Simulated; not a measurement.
A structure of (Si)8/(Ge)4 zinc blende (110) superlattice on Ge (the substrate's cell is 0.3 % off cubic on its mesh, so the two in-plane strains differ) off equilibrium:

```yaml
crystal:
  lattice:
    - [4.07765, 0.00000, 0.00000]
    - [0.00000, 5.75065, 0.00000]
    - [0.00000, 0.00000, 23.06985]
  atoms:
    - { symbol: Si, position: [0.00000, 0.00000, 0.00000] }
    - { symbol: Si, position: [0.50000, 0.25000, 0.00000] }
    - { symbol: Si, position: [0.50000, 0.50000, 0.08081] }
    - { symbol: Si, position: [0.00000, 0.75000, 0.08081] }
    - { symbol: Si, position: [0.00000, 0.00000, 0.16162] }
    - { symbol: Si, position: [0.50000, 0.25000, 0.16162] }
    - { symbol: Si, position: [0.50000, 0.50000, 0.24244] }
    - { symbol: Si, position: [0.00000, 0.75000, 0.24244] }
    - { symbol: Si, position: [0.00000, 0.00000, 0.32325] }
    - { symbol: Si, position: [0.50000, 0.25000, 0.32325] }
    - { symbol: Si, position: [0.50000, 0.50000, 0.40406] }
    - { symbol: Si, position: [0.00000, 0.75000, 0.40406] }
    - { symbol: Si, position: [0.00000, 0.00000, 0.48487] }
    - { symbol: Si, position: [0.50000, 0.25000, 0.48487] }
    - { symbol: Si, position: [0.50000, 0.50000, 0.56568] }
    - { symbol: Si, position: [0.00000, 0.75000, 0.56568] }
    - { symbol: Ge, position: [0.00000, 0.00000, 0.65028] }
    - { symbol: Ge, position: [0.50000, 0.25000, 0.65028] }
    - { symbol: Ge, position: [0.50000, 0.50000, 0.73865] }
    - { symbol: Ge, position: [0.00000, 0.75000, 0.73865] }
    - { symbol: Ge, position: [0.00000, 0.00000, 0.82703] }
    - { symbol: Ge, position: [0.50000, 0.25000, 0.82703] }
    - { symbol: Ge, position: [0.50000, 0.50000, 0.91541] }
    - { symbol: Ge, position: [0.00000, 0.75000, 0.91541] }
```

Method: PBE (plane waves to 420 eV, PAW). Scalar-relativistic, without spin–orbit coupling. Its k-point mesh 8×6×2, Fermi–Dirac width 0.01 eV.

Problem. What forces act on the atoms (eV/Å, in the order given), and what is the pressure?

Solution. 
| atom | Fx | Fy | Fz |
|---|---|---|---|
| Si1 | 0.000 | 0.686 | -0.116 |
| Si2 | 0.000 | -0.686 | -0.116 |
| Si3 | 0.000 | 0.628 | -0.054 |
| Si4 | 0.000 | -0.628 | -0.054 |
| Si5 | 0.000 | 0.595 | -0.016 |
| Si6 | 0.000 | -0.595 | -0.016 |
| Si7 | 0.000 | 0.578 | -0.003 |
| Si8 | 0.000 | -0.578 | -0.003 |
| Si9 | 0.000 | 0.578 | 0.003 |
| Si10 | 0.000 | -0.578 | 0.003 |
| Si11 | 0.000 | 0.595 | 0.016 |
| Si12 | 0.000 | -0.595 | 0.016 |
| Si13 | 0.000 | 0.628 | 0.054 |
| Si14 | 0.000 | -0.628 | 0.054 |
| Si15 | 0.000 | 0.686 | 0.116 |
| Si16 | 0.000 | -0.686 | 0.116 |
| Ge17 | 0.000 | -0.132 | 0.092 |
| Ge18 | 0.000 | 0.132 | 0.092 |
| Ge19 | 0.000 | -0.081 | 0.022 |
| Ge20 | 0.000 | 0.081 | 0.022 |
| Ge21 | 0.000 | -0.081 | -0.022 |
| Ge22 | 0.000 | 0.081 | -0.022 |
| Ge23 | 0.000 | -0.132 | -0.092 |
| Ge24 | 0.000 | 0.132 | -0.092 |

Pressure: -3.02 GPa.
